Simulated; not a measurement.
# HgSe: Se → O

The reference is HgSe in the zinc blende structure (space group F-43m, No. 216; a = 6.133 Å).

The change: full substitution Se → O; the structure is relaxed again.

The values are results of PBEsol, PAW, 420 eV (no spin-orbit coupling), not measurements. Settings: 15×15×15 k-points, 0.05 eV Fermi–Dirac smearing, for the changed cell.

| quantity | base | changed | shift |
|---|---|---|---|
| volume per atom | 28.84 Å³ | 17.53 Å³ | -11.31 Å³ |
| density | 8.05 g/cm³ | 10.26 g/cm³ | +2.21 g/cm³ |
| lattice parameter a | 6.133 Å | 5.196 Å | -0.937 Å |
| space group | F-43m (No. 216) | F-43m (No. 216) | – |
| band gap | zero | zero | – |

Cost of the whole job for the changed cell (relaxation, final SCF and bands): about 40 core-seconds (a rough figure).

With Hg present, leaving out spin-orbit coupling can change the band edges. No phonon test of stability was made. As relaxed here, HgO is a hypothetical phase, not in the database extracts checked. The final runs are not spin-polarised. The zero gap of HgSe is a property of the material, a semimetal with inverted bands; that of the hypothetical HgO can be the functional's error.
